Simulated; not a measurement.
The parent structure is Li in the bcc (W type) structure (space group Im-3m, No. 229; a = 3.4343 Å).

Structures relaxed with PBEsol, no spin-orbit coupling.

Base:

Simulated powder pattern, Cu Kα1, λ = 1.54056 Å (kinematic, ideal powder, no thermal factors, no anomalous dispersion; the 8 strongest lines at most, above 2 %, up to 2θ = 90°):

```tsv
2θ (°)	I/Imax (%)	hkl
36.99	100	(110)
53.31	17	(200)
66.65	34	(211)
78.75	10	(220)
```

Now apply this change: Na replaces 33.3 % of the Li, ordered in a cell of 3 atoms (starting symmetry I4/mmm) and fully relaxed.

Starting cell:

```
NaLi2
1.0
    0.00000    -3.71238     0.00000
    0.00000     0.00000    -3.71238
    5.56857     1.85619     1.85619
Li Na
2 1
Cartesian
  0.00000   0.00000   0.00000
  3.71238   0.00000   0.00000
  1.85619  -1.85619  -1.85619
```

After the change:

Simulated powder pattern, Cu Kα1, λ = 1.54056 Å (kinematic, ideal powder, no thermal factors, no anomalous dispersion; the 8 strongest lines at most, above 2 %, up to 2θ = 90°):

| 2θ (°) | d (Å) | I/Imax (%) | hkl |
|---|---|---|---|
| 12.98 | 6.815 | 62 | (002) |
| 26.13 | 3.408 | 20 | (004) |
| 27.47 | 3.245 | 57 | (101) |
| 33.26 | 2.692 | 100 | (103) |
| 38.06 | 2.362 | 35 | (110) |
| 40.38 | 2.232 | 16 | (112) |
| 56.12 | 1.637 | 19 | (116) |
| 65.74 | 1.419 | 24 | (213) |

The indices refer to each structure's own conventional cell; one index is shown for lines that coincide. The space group is now I4/mmm (No. 139).

These are small ordered cells, not random alloys; other orderings at the same x differ. Whether these cells are dynamically stable was not tested. Under x(Na) = 0.333, 3 atoms, I4/mmm the cell changed shape so far that it is another structure.
